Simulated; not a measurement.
Base system: Se (space group P3_121, No. 152; a = 4.5066 Å, c = 4.9888 Å; made of chains).

Structures relaxed with Kohn–Sham DFT with the r2SCAN functional, run with PAW and 500 eV plane waves, no SOC, earlier PAW set.

Base:

Simulated powder pattern, Cu Kα1, λ = 1.54056 Å (kinematic, ideal powder, no thermal factors, no anomalous dispersion; the 14 strongest lines at most, above 2 %, up to 2θ = 90°):

```tsv
2θ (°)	I/Imax (%)	hkl
22.77	53	(100)
29.02	100	(101)
39.98	16	(110)
43.00	34	(012)
44.06	28	(111)
50.16	25	(201)
54.86	15	(112)
55.19	6.8	(003)
60.15	15	(022)
60.46	6.9	(013)
62.96	20	(210)
65.98	6.7	(121)
75.45	8.1	(031)
88.54	16	(213)
```

Now apply this change: full substitution Se → Ir; the structure is relaxed again.

How do the reflections move or split?


Simulated powder pattern, Cu Kα1, λ = 1.54056 Å (kinematic, ideal powder, no thermal factors, no anomalous dispersion; the 14 strongest lines at most, above 2 %, up to 2θ = 90°):

```
2θ (°)  I/Imax (%)    hkl
------  ----------  -----
35.15          100  (100)
50.55           73  (110)
63.06           25  (111)
74.29           12  (200)
84.92           35  (210)
```

The indices refer to each structure's own conventional cell; one index is shown for lines that coincide. The space group is now Pm-3m (No. 221).

Stability against distortions was not tested. As relaxed here, Ir is a hypothetical simple cubic phase, not in the database extracts checked; real iridium is face-centred cubic. All final runs are without spin polarisation. No dispersion term is included, though selenium is made of chains, so the spacings between them can come out too wide.
